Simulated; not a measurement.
A stack in vacuum: Hf-slab (1×1) on WSe2 (1×1), started at antiparallel, shifted by (1/3,2/3) (WSe2 trigonal-prismatic (1H); facing atoms over hollows or bridges; layers strained to one cell); the local minimum reached from a spacing of 2.9 Å, and another start can end elsewhere.

The numbers are results of PBE+D3(BJ) (plane waves to 420 eV, PAW), not measurements. No spin–orbit coupling; with elements this heavy it can move edges by tenths of an eV. Its k-point mesh 15×15×1, Fermi–Dirac width 0.05 eV. A dipole correction is on.

Problem. Predict its spacing, binding and band alignment.

Solution. 
| Property | Result |
|---|---|
| gap between facing atomic planes | 2.34 Å |
| step of the vacuum level across the stack (top less bottom) | +0.11 eV |
| in-plane strain of Hf-slab against the same thin slab relaxed alone | +4.3 % |
| interaction energy of the frozen layers | -97.6 meV/Å² |
| interaction energy without the D3 term at this geometry | -40.2 meV/Å² |
| work functions of the lower and upper faces | 4.15 and 4.26 eV |
| estimate of the barrier from a rigid shift of the sheet's edges | withheld, since binding this strong or this close can mix the sheet's bands with the metal's |
| work function of the free Hf-slab face | 4.28 eV |
| electron barrier by the Schottky–Mott rule, from the layers frozen as in the stack | 0.76 eV |
